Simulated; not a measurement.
# What biaxial strain +2.40 %, plane normal [001], relaxed out of plane does to ZnF2

The parent structure is ZnF$_{2}$ in the rutile structure (space group P4_2/mnm, No. 136; a = 4.7173 Å, c = 3.1285 Å). Axes: x, y, z lie along a, b, c of the conventional cell.

The change: biaxial strain +2.40 %, plane normal [001], relaxed out of plane (Cartesian); in-plane vectors clamped, the third vector and the atoms free.

All numbers come from plane-wave PAW DFT at the PBEsol level (unnamed code 420 eV), no spin-orbit coupling. k-mesh 7×7×11 (Γ-centred); smearing 0.05 eV (Fermi–Dirac).

* **Volume per atom**: 11.91 Å³ (base 11.60 Å³)
* **Space group**: P4_2/mnm (No. 136) (base P4_2/mnm (No. 136))
* **Shortest interatomic distance**: 3.838 bohr (base 3.830 bohr)
* **Band gap**: 3.50 eV (base 3.45 eV)
* **Gap character**: indirect, R → Γ (base direct at Γ)
* **Smallest direct gap**: 3.55 eV (base 3.45 eV)
* **Width of the top valence band**: 0.97 eV (base 1.21 eV)
* **Electron mass**: 0.41 mₑ out of plane, 0.45 mₑ in plane (at Γ) (base 0.40 mₑ along c, 0.44 mₑ across (at Γ))
* **Out-of-plane strain**: -2.07 %
* **Ratio −ε⊥/ε∥**: 0.86
* **Mean in-plane stress (compression positive)**: -2.9 GPa

Masses are band curvatures over ±0.01 Å⁻¹ around the edge. Stability against distortions was not tested.
